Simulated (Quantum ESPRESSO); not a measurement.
**A short convergence ladder for NaHO (Cmcm, 6 atoms in the cell)**

```
CELL_PARAMETERS angstrom
      1.67924    -5.43491     0.00000
      1.67924     5.43491     0.00000
      0.00000     0.00000     3.34308
ATOMIC_POSITIONS crystal
  Na 0.33931 0.66069 0.25000
  Na 0.66069 0.33931 0.75000
  H  0.04196 0.95804 0.25000
  H  0.95804 0.04196 0.75000
  O  0.86953 0.13047 0.75000
  O  0.13047 0.86953 0.25000
```

Base method: LDA (PZ), GBRV 1.5 ultrasoft (LDA) pseudopotentials (plane waves; Quantum ESPRESSO).

Base settings: ecutwfc = 40 Ry; ecutrho = 200 Ry; occupations = fixed; potentials = {Na: na_lda_v1.5.uspp.F.UPF, H: h_lda_v1.4.uspp.F.UPF, O: o_lda_v1.2.uspp.F.UPF}; K_POINTS = automatic 4 4 3 0 0 0; nbnd = 20; conv_thr = 1e-09 Ry.

**Zone-centre phonons against the cutoff**

In this ladder: ph.x.tr2_ph = 1e-14; ph.x.fildyn = dyn.G; ph.x.epsil = true; dynmat.x.fildyn = dyn.G; dynmat.x.asr = simple. Moved along: ecutrho.

The mesh stays at the base's, so the ladder's end is converged at best in this setting alone.

Frequencies are those of the unrelaxed cell, without the LO-TO term of polar crystals. A negative value stands for an imaginary frequency: from 24 Ry on, the energy curves downwards along the lowest optical mode at this geometry, which 20 Ry misses.

Only quantities that move along the ladder and can be compared are tabulated.

| ecutwfc | highest zone-centre frequency (cm⁻¹) | lowest optical frequency (cm⁻¹) | largest Born charge (mean of the diagonal) (e) | mean ε∞ |
|---|---|---|---|---|
| 20 Ry | 3969.5 | 43.1 | 1.495 | 2.559 |
| 24 Ry | 4023.3 | -19.5 | 1.350 | 2.568 |
| 34 Ry | 4075.9 | -36.3 | 1.346 | 2.544 |
| 40 Ry | 4078.1 | -36.5 | 1.355 | 2.544 |

Coarsest ecutwfc that holds the highest zone-centre frequency within 10 cm⁻¹ of the last step, with all finer ones: 34 Ry; the step before is off by 55 cm⁻¹.

Coarsest ecutwfc that holds the mean ε∞ within 0.01 of the last step, with all finer ones: 34 Ry; the step before is off by 0.024.

Coarsest ecutwfc that holds the lowest optical frequency within 2 cm⁻¹ of the last step, with all finer ones: 34 Ry; the step before is off by 17 cm⁻¹.

On the base run: the starting cell comes from a database of computed structures (which also holds hypothetical and non-ambient phases and stackings), without a prior relaxation at this level. Its lattice was rescaled by up to half a per cent. In the base run, forces exceed 1 eV/Å.
